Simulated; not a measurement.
Start of a relaxation of cubic BaZrO3 (0 0 1) on zinc-blende InP (0 0 1) (film strained to the substrate, started from cuts of the bulks and a machine-learned relaxation; slabs In6P5 and Ba3O7Zr2, which can lie off the formulas), prepared with a machine-learned potential:

```yaml
crystal:
  lattice:
    - [4.21436, 0.00000, 0.03543]
    - [0.00000, 4.21436, 0.02387]
    - [-1.51637, -0.18844, 30.50558]
  atoms:
    - { symbol: In, position: [0.09311, 0.01283, 0.16726] }
    - { symbol: In, position: [0.58668, 0.51121, 0.07100] }
    - { symbol: In, position: [0.14944, 0.02249, 0.35971] }
    - { symbol: In, position: [0.62016, 0.52247, 0.26259] }
    - { symbol: In, position: [0.21301, 0.00248, 0.55302] }
    - { symbol: In, position: [0.69167, 0.52215, 0.45576] }
    - { symbol: P, position: [0.09848, 0.51336, 0.11822] }
    - { symbol: P, position: [0.13513, 0.52205, 0.31113] }
    - { symbol: P, position: [0.60763, 0.02202, 0.21428] }
    - { symbol: P, position: [0.20529, 0.50516, 0.50516] }
    - { symbol: P, position: [0.66514, 0.02099, 0.40832] }
    - { symbol: Ba, position: [0.28346, 0.49654, 0.66456] }
    - { symbol: O, position: [0.78224, 0.98811, 0.66125] }
    - { symbol: Ba, position: [0.32218, 0.49212, 0.80116] }
    - { symbol: Zr, position: [0.80207, 0.99256, 0.72952] }
    - { symbol: O, position: [0.30217, 0.99237, 0.72998] }
    - { symbol: O, position: [0.80194, 0.49208, 0.73003] }
    - { symbol: O, position: [0.82339, 0.99247, 0.80084] }
    - { symbol: Ba, position: [0.34815, 0.49276, 0.93811] }
    - { symbol: Zr, position: [0.84171, 0.99252, 0.87252] }
    - { symbol: O, position: [0.34303, 0.99242, 0.87173] }
    - { symbol: O, position: [0.84109, 0.49254, 0.87200] }
    - { symbol: O, position: [0.87559, 0.99286, 0.94046] }
```

All values below come from PBE (plane waves to 420 eV, PAW). Scalar-relativistic, without spin–orbit coupling; the runs are not spin-polarised. Its k-point mesh 6×6×1, Fermi–Dirac width 0.05 eV.

Held fixed: cell quantities a, b, gamma; free forces relaxed under 0.04 eV/Å.

Question: What does it relax into, and how much energy is released?

Answer: The energy falls by 1.471 eV, and the end has space group P1.

```yaml
crystal:
  lattice:
    - [4.20086, -0.00932, 0.33873]
    - [-0.00938, 4.20788, 0.23463]
    - [0.70936, 1.35771, 27.52742]
  atoms:
    - { symbol: In, position: [0.15525, 0.31692, 0.14164] }
    - { symbol: In, position: [0.72393, 0.58895, 0.04503] }
    - { symbol: In, position: [0.00161, 0.15869, 0.36091] }
    - { symbol: In, position: [0.57721, 0.73280, 0.25158] }
    - { symbol: In, position: [0.14661, 0.01597, 0.56713] }
    - { symbol: In, position: [0.41536, 0.58267, 0.47089] }
    - { symbol: P, position: [0.19740, 0.85933, 0.08276] }
    - { symbol: P, position: [0.03905, 0.69625, 0.30631] }
    - { symbol: P, position: [0.61669, 0.27065, 0.19677] }
    - { symbol: P, position: [0.87223, 0.54152, 0.53010] }
    - { symbol: P, position: [0.46332, 0.12057, 0.41582] }
    - { symbol: Ba, position: [0.53244, 0.45566, 0.65343] }
    - { symbol: O, position: [0.97194, 0.95855, 0.65078] }
    - { symbol: Ba, position: [0.39664, 0.34619, 0.80599] }
    - { symbol: Zr, position: [0.95436, 0.90429, 0.72775] }
    - { symbol: O, position: [0.44651, 0.90531, 0.72830] }
    - { symbol: O, position: [0.94797, 0.40554, 0.72753] }
    - { symbol: O, position: [0.88961, 0.85524, 0.80564] }
    - { symbol: Ba, position: [0.28511, 0.20811, 0.95890] }
    - { symbol: Zr, position: [0.83839, 0.78976, 0.88405] }
    - { symbol: O, position: [0.33800, 0.79888, 0.88372] }
    - { symbol: O, position: [0.83863, 0.29920, 0.88294] }
    - { symbol: O, position: [0.78452, 0.77552, 0.96063] }
```
